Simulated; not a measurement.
Band-edge transport in semiconductors and insulators: CsI (Pm-3m) under several functionals (unnamed code without spin-orbit coupling). The PBE cell:

```xyz
2
Lattice="4.6652 0.0000 0.0000 0.0000 4.6652 0.0000 0.0000 0.0000 4.6652" Properties=species:S:1:pos:R:3 pbc="T T T"
Cs     0.0000     0.0000     0.0000
I      2.3326     2.3326     2.3326
```

```tsv
Functional	cell relaxed with	volume (Å³/atom)	band gap	electron conductivity mass	hole conductivity mass	Seebeck coefficient, n-type 1e19 cm⁻³
PBE	PBE	50.77	3.69 eV	0.30 mₑ	1.34 mₑ	-155 μV/K
PBEsol	PBEsol	45.78	3.85 eV	0.28 mₑ	1.09 mₑ	-150 μV/K
r2SCAN	PBEsol	45.78	(withheld)	(withheld)	(withheld)	(withheld)
```

### Question
Given the cheaper levels, estimate the r2SCAN row.

### Answer

- r2SCAN, band gap: 4.57 eV
- r2SCAN, electron conductivity mass: 0.55 mₑ
- r2SCAN, hole conductivity mass: 1.15 mₑ
- r2SCAN, Seebeck coefficient, n-type 1e19 cm⁻³: -291 μV/K

For the band gap, PBE gives 3.69 eV and r2SCAN 4.57 eV: PBE lies 19 % below.

Masses are for dilute carriers at 300 K, harmonic means over directions unless an axis is named. Seebeck coefficients are for the stated density at 300 K, with one relaxation time for all states and whether or not that doping can be reached. Spin-orbit coupling is left out; without it the gap and masses of crystals with these elements can be far off.
